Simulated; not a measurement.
A computed series for Li3N: response to strain

Consider Li₃N (space group P6/mmm, No. 191).

```
CELL_PARAMETERS angstrom
      3.63435     0.00000     0.00000
     -1.81718     3.14744     0.00000
      0.00000     0.00000     3.86452
ATOMIC_POSITIONS crystal
  Li 0.00000 0.00000 0.50000
  Li 0.33333 0.66667 0.00000
  Li 0.66667 0.33333 0.00000
  N  0.00000 0.00000 0.00000
```

Cartesian axes are those of the cell as printed.

Strains are applied to the cell and any free atomic positions relax; under biaxial strain the out-of-plane vector relaxes too.

All numbers come from PBE/PAW, scalar-relativistic without spin-orbit coupling.

```tsv
change	out-of-plane strain	band gap
base	–	1.06 eV
biaxial strain −4.04 %, plane normal [001], relaxed out of plane	+0.42 %	1.07 eV
biaxial strain −3.37 %, plane normal [001], relaxed out of plane	+0.35 %	1.09 eV
biaxial strain −0.83 %, plane normal [001], relaxed out of plane	+0.09 %	1.08 eV
biaxial strain −0.43 %, plane normal [001], relaxed out of plane	(withheld)	1.07 eV
biaxial strain +1.58 %, plane normal [001], relaxed out of plane	(withheld)	(withheld)
biaxial strain +2.33 %, plane normal [001], relaxed out of plane	(withheld)	1.00 eV
biaxial strain +3.03 %, plane normal [001], relaxed out of plane	-0.29 %	0.98 eV
isotropic strain −1.46 %	–	1.16 eV
uniaxial strain ε_zz = −4.05 %	–	1.21 eV
```

Problem. What belongs in the blanks?

Solution. 
- biaxial strain −0.43 %, plane normal [001], relaxed out of plane, out-of-plane strain: +0.05 %
- biaxial strain +1.58 %, plane normal [001], relaxed out of plane, out-of-plane strain: -0.15 %
- biaxial strain +1.58 %, plane normal [001], relaxed out of plane, band gap: 1.02 eV
- biaxial strain +2.33 %, plane normal [001], relaxed out of plane, out-of-plane strain: -0.23 %

No phonon test of stability was made.
